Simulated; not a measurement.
K2S, response to strain

Take K$_{2}$S in the anti-fluorite structure (space group Fm-3m, No. 225; a = 7.462 Å) as the base. Axes: x, y, z lie along the cube axes.

Strains are applied to the cell and any free atomic positions relax; under biaxial strain the out-of-plane vector relaxes too.

All numbers come from PBE/PAW, spin-orbit coupling left out.

Candidates:
(a) biaxial strain +0.50 %, plane normal [001], relaxed out of plane
(b) biaxial strain +3.00 %, plane normal [001], relaxed out of plane
(c) biaxial strain +2.00 %, plane normal [001], relaxed out of plane
(d) biaxial strain +1.00 %, plane normal [001], relaxed out of plane
(e) biaxial strain −1.00 %, plane normal [001], relaxed out of plane

Base values:

```
Item                  Result
-------------------  -------
Smallest direct gap  2.50 eV
```

Question: Order them by smallest direct gap, lowest first.

Answer: (b) biaxial strain +3.00 %, plane normal [001], relaxed out of plane (2.32 eV), (c) biaxial strain +2.00 %, plane normal [001], relaxed out of plane (2.38 eV), (d) biaxial strain +1.00 %, plane normal [001], relaxed out of plane (2.44 eV), (a) biaxial strain +0.50 %, plane normal [001], relaxed out of plane (2.47 eV), (e) biaxial strain −1.00 %, plane normal [001], relaxed out of plane (2.54 eV)

Stability against distortions was not tested.
